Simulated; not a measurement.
Starting geometry of a relaxation of a model of amorphous Al₂₈O₄₃Zn, as a machine-learned potential (CHGNet) left it. It is a model cell: composition and starting density were chosen by hand, and all elements were melted together.

```yaml
crystal:
  lattice:
    - [9.24187, 0.00000, 0.00000]
    - [0.00000, 9.24187, 0.00000]
    - [0.00000, 0.00000, 9.24187]
  atoms:
    - { symbol: Al, position: [0.48017, 0.75104, 0.62708] }
    - { symbol: Al, position: [0.80310, 0.73093, 0.27330] }
    - { symbol: Al, position: [0.78252, 0.49467, 0.09711] }
    - { symbol: Al, position: [0.07958, 0.49823, 0.81216] }
    - { symbol: Al, position: [0.60479, 0.64742, 0.92553] }
    - { symbol: Al, position: [0.79537, 0.05113, 0.92615] }
    - { symbol: Al, position: [0.07032, 0.33522, 0.49032] }
    - { symbol: Al, position: [0.60853, 0.01414, 0.41987] }
    - { symbol: Al, position: [0.31445, 0.97965, 0.63506] }
    - { symbol: Al, position: [0.05862, 0.97708, 0.41246] }
    - { symbol: Al, position: [0.81052, 0.17447, 0.57575] }
    - { symbol: Al, position: [0.50275, 0.07055, 0.88574] }
    - { symbol: Al, position: [0.69704, 0.39568, 0.41144] }
    - { symbol: Al, position: [0.56403, 0.23403, 0.17317] }
    - { symbol: Al, position: [0.01672, 0.23982, 0.08246] }
    - { symbol: Al, position: [0.04723, 0.93262, 0.13134] }
    - { symbol: Al, position: [0.08554, 0.17385, 0.77728] }
    - { symbol: Al, position: [0.88763, 0.57539, 0.56594] }
    - { symbol: Al, position: [0.04567, 0.83115, 0.79606] }
    - { symbol: Al, position: [0.31606, 0.82084, 0.94127] }
    - { symbol: Al, position: [0.78645, 0.36047, 0.83200] }
    - { symbol: Al, position: [0.29966, 0.35885, 0.96566] }
    - { symbol: Al, position: [0.48561, 0.31738, 0.67585] }
    - { symbol: Al, position: [0.28606, 0.19504, 0.27469] }
    - { symbol: Al, position: [0.11416, 0.51755, 0.18722] }
    - { symbol: Al, position: [0.17416, 0.68873, 0.55929] }
    - { symbol: Al, position: [0.76420, 0.85603, 0.70737] }
    - { symbol: Al, position: [0.35620, 0.48010, 0.41945] }
    - { symbol: O, position: [0.26220, 0.30485, 0.43929] }
    - { symbol: O, position: [0.96078, 0.85802, 0.29004] }
    - { symbol: O, position: [0.93444, 0.58398, 0.19246] }
    - { symbol: O, position: [0.14098, 0.99742, 0.74123] }
    - { symbol: O, position: [0.63260, 0.70225, 0.73431] }
    - { symbol: O, position: [0.39837, 0.40921, 0.81550] }
    - { symbol: O, position: [0.71296, 0.68754, 0.09132] }
    - { symbol: O, position: [0.07016, 0.54512, 0.48862] }
    - { symbol: O, position: [0.63612, 0.16291, 0.00622] }
    - { symbol: O, position: [0.18949, 0.87376, 0.50620] }
    - { symbol: O, position: [0.36882, 0.83879, 0.75936] }
    - { symbol: O, position: [0.89470, 0.50700, 0.75553] }
    - { symbol: O, position: [0.66374, 0.87485, 0.29522] }
    - { symbol: O, position: [0.86969, 0.37005, 0.51186] }
    - { symbol: O, position: [0.40095, 0.97692, 0.01786] }
    - { symbol: O, position: [0.89266, 0.35791, 0.00329] }
    - { symbol: O, position: [0.51800, 0.40500, 0.49785] }
    - { symbol: O, position: [0.13161, 0.83379, 0.99122] }
    - { symbol: O, position: [0.75444, 0.60216, 0.42341] }
    - { symbol: O, position: [0.66849, 0.39243, 0.21936] }
    - { symbol: O, position: [0.92490, 0.07089, 0.07473] }
    - { symbol: O, position: [0.47285, 0.91741, 0.52673] }
    - { symbol: O, position: [0.66718, 0.47170, 0.93391] }
    - { symbol: O, position: [0.16033, 0.04361, 0.25246] }
    - { symbol: O, position: [0.08735, 0.32442, 0.23778] }
    - { symbol: O, position: [0.64651, 0.96719, 0.82738] }
    - { symbol: O, position: [0.75013, 0.98709, 0.56604] }
    - { symbol: O, position: [0.88979, 0.17342, 0.78816] }
    - { symbol: O, position: [0.27498, 0.56631, 0.27269] }
    - { symbol: O, position: [0.16056, 0.21334, 0.95268] }
    - { symbol: O, position: [0.70059, 0.19117, 0.40936] }
    - { symbol: O, position: [0.16033, 0.49396, 0.99116] }
    - { symbol: O, position: [0.11998, 0.34252, 0.69342] }
    - { symbol: O, position: [0.00647, 0.13783, 0.50547] }
    - { symbol: O, position: [0.46831, 0.11083, 0.29643] }
    - { symbol: O, position: [0.14811, 0.66916, 0.75430] }
    - { symbol: O, position: [0.44052, 0.69558, 0.00732] }
    - { symbol: O, position: [0.67030, 0.27638, 0.70007] }
    - { symbol: O, position: [0.35756, 0.62783, 0.54773] }
    - { symbol: O, position: [0.38076, 0.29856, 0.12830] }
    - { symbol: O, position: [0.40542, 0.13661, 0.72372] }
    - { symbol: O, position: [0.92474, 0.76338, 0.62715] }
    - { symbol: O, position: [0.88049, 0.88245, 0.86807] }
    - { symbol: Zn, position: [0.52325, 0.84705, 0.14993] }
```

Level of theory: PBE, scalar-relativistic without spin-orbit coupling (plane waves to 420 eV, PAW). Sampling: the zone centre alone; Fermi-Dirac width 0.02 eV; no spin polarisation. The cell may change its volume and shape.

Bonds are counted up to Al-Al 2.66 Å, Al-O 2.20 Å, Al-Zn 2.67 Å, O-O 1.58 Å, O-Zn 2.26 Å, Zn-Zn 2.68 Å. Two cations that share two anions don't count as bonded, nor two that share one unless they lie closer than Al-Al 2.59 Å, Al-Zn 2.60 Å, Zn-Zn 2.61 Å.

What does the relaxation do?

The energy falls by 12 meV/atom in 13 steps, and the largest force component goes from 0.48 to 0.017 eV/Å. The run converged. The volume changes by -0.1 %, to 788.8 Å³ (the energy change holds a step of up to some meV/atom where a fresh plane-wave basis is taken at the new cell). Stress components of up to 0.0 GPa stay. Mean coordination at one set of cut-offs (metal atoms count anions alone where O, N, F or Cl are present): Al 4.46 to 4.50, O 2.98 to 3.00, Zn 3.00 to 3.00.

Which 6 atoms move most, and how (Å, apart from the cell's own change and a common shift)?


```
atom     dx     dy     dz
----  -----  -----  -----
O53   -0.31   0.16   0.13
O54    0.05  -0.17   0.19
Al24   0.18  -0.17   0.01
Al7   -0.06   0.00  -0.19
Al26   0.12  -0.02  -0.14
O31   -0.01   0.13  -0.09
```
